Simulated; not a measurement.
For rock-salt BeTe (model structure), PBE-D4 (plane waves, PAW) gives:

| Quantity | Value |
|---|---|
| equilibrium lattice constant a | 5.287 Å |
| enthalpy of formation | 0.075 eV/atom |

**Question.** What does HSE06 (PAW) give for the same quantities?

**Answer.** 
- lattice constant a: 5.330 Å (grows by 0.8 %)
- formation enthalpy: 0.088 eV/atom (grows by 0.013 eV/atom)

Changes are worked out from the printed values.

Unless a cell is named, each level is at its own relaxed cell (PBE-D4 18.47, HSE06 18.93 Å³/atom).

Levels without +SOC leave out spin–orbit coupling, which shifts energies and cells of such heavy elements.

Caveats: hybrids on metals are sensitive to the k mesh and can open a false gap (HSE06). The program's density-functional and Hartree–Fock values are scalar-relativistic unless marked +SOC, with PAW data made under PBE.

A model structure was made by putting elements into a prototype or built by hand; it is no filed structure, need not be a known phase, and can be a saddle point held by its symmetry.
